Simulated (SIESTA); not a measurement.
Input and output of a relaxation of cell and atoms for PbO₂ (P4_2/mnm, 6 atoms in the cell) (SIESTA).

Method of the run: GGA PBE, numerical atomic orbitals DZP, PseudoDojo PBE standard norm-conserving potentials (rewritten from UPF to PSML) (SIESTA).

```xyz
6
Lattice="4.9485 0.0000 0.0000 0.0000 4.9485 0.0000 0.0000 0.0000 3.3773" Properties=species:S:1:pos:R:3 pbc="T T T"
Pb     0.0000     0.0000     0.0000
Pb     2.4743     2.4743     1.6886
O      1.5213     1.5213     0.0000
O      3.4272     3.4272     0.0000
O      0.9529     3.9956     1.6886
O      3.9956     0.9529     1.6886
```

Reference input (self-consistent single point, DFT, GGA PBE, numerical atomic orbitals DZP, PseudoDojo PBE standard norm-conserving potentials (rewritten from UPF to PSML)): XC.functional = GGA; XC.authors = PBE; potentials = PseudoDojo PBE standard; PAO.BasisSize = DZP; PAO.EnergyShift = 0.01 Ry; MeshCutoff = 300 Ry; kgrid.MonkhorstPack = 6 6 9; OccupationFunction = MP; OccupationMPOrder = 0; ElectronicTemperature = 1160.45 K; MaxSCFIterations = 150; SCF.Mixer.Method = Broyden. This run's input differs from it in these lines:

```diff
@@ -46,2 +46,7 @@
 Diag.ParallelOverK           true
+MD.TypeOfRun                 FIRE
+MD.Steps                     40
+MD.MaxForceTol               0.02 eV/Ang
+MD.VariableCell              true
+MD.MaxStressTol              0.05 GPa
 WriteForces                  true
```

Output, abridged:

```
        iscf     Eharris(eV)        E_KS(eV)     FreeEng(eV)     dDmax    Ef(eV) dHmax(eV)
   scf:    1    -5572.928146    -5589.285630    -5589.285631  1.489860 -7.277960  6.625272
   scf:    2    -5598.597264    -5594.957747    -5594.958655  0.214244 -6.457561  2.932421
   scf:    3    -5595.841989    -5595.552755    -5595.553538  0.118011 -6.102921  1.163651
   scf:    4    -5595.653869    -5595.610866    -5595.612947  0.056249 -6.144154  0.039555
   scf:    5    -5595.610998    -5595.611013    -5595.613262  0.002632 -6.126852  0.023915
   scf:    6    -5595.611040    -5595.611042    -5595.613411  0.001543 -6.118786  0.005293
   scf:    7    -5595.611020    -5595.611031    -5595.613414  0.000169 -6.117667  0.002915
   scf:    8    -5595.611018    -5595.611025    -5595.613415  0.000104 -6.116853  0.001399
   scf:    9    -5595.611021    -5595.611023    -5595.613416  0.000051 -6.116602  0.000763
SCF Convergence by DM+H criterion
max |DM_out - DM_in|         :     0.0000507291
max |H_out - H_in|      (eV) :     0.0007632380
SCF cycle converged after 9 iterations

Using DM_out to compute the final energy and forces

siesta: E_KS(eV) =            -5595.6110

siesta: E_KS - E_eggbox =     -5595.6110

siesta: Atomic forces (eV/Ang):
     1    0.000000    0.000000   -0.000000
     2   -0.000000    0.000000   -0.000000
     3   -0.031565   -0.031565    0.000000
     4    0.031565    0.031565    0.000000
     5    0.031565   -0.031565    0.000000
     6   -0.031565    0.031565    0.000000
   Tot    0.000000   -0.000000   -0.000000
   Max    0.031565
   Res    0.021044    sqrt( Sum f_i^2 / 3N )
   Max    0.031565    constrained

   [... lines left out ...]
siesta: Pressure (static):        149.43342553  kBar
siesta: Pressure (total):        149.43342553  kBar
No target stress found, assuming hydrostatic MD.TargetPressure.
Target stress (kBar)
outcell: Cell volume (Ang**3)        :     91.0596
        iscf     Eharris(eV)        E_KS(eV)     FreeEng(eV)     dDmax    Ef(eV) dHmax(eV)
siesta: Pressure (static):          0.38714367  kBar
siesta: Pressure (total):          0.38714367  kBar
outcell: Cell volume (Ang**3)        :     91.0596
siesta: FreeEng =     -5595.968748
   [... lines left out ...]
siesta:    -0.000308    0.000000   -0.000000
siesta:     0.000000   -0.000308    0.000000
siesta:    -0.000000    0.000000   -0.000108

siesta: Cell volume =         91.059582 Ang**3

siesta: Pressure (static):
siesta:                Solid            Molecule  Units
siesta:           0.00000263          0.00000383  Ry/Bohr**3
siesta:           0.00024164          0.00035153  eV/Ang**3
siesta:           0.38714367          0.56320789  kBar
```

The run converged. 

Summary of the result:
```
Quantity                                                                                       Value
------------------------------------------------  --------------------------------------------------
Free energy E − TS                                                                     -5595.9687 eV
Top of the valence band (on the code's own zero)                                            -6.22 eV
Gap on the k-point mesh                                                                      0.06 eV
Pressure                                                                                    0.04 GPa
Largest force (vector length)                                                             0.018 eV/Å
Final cell                                        a = b = 5.1053 Å, c = 3.4936 Å, α = β = γ = 90.00°
Final volume per atom                                                                       15.18 Å³
Relaxation steps                                                                                  15
```

The starting cell comes from a database of computed structures (which also holds hypothetical and non-ambient phases and stackings), without a prior relaxation at this level. Its lattice was rescaled by a random factor within 2.5 % of one. Spin-orbit coupling is off. Values carry the incompleteness of an atom-centred basis.

Cost on one core of a shared machine: roughly 3 min.
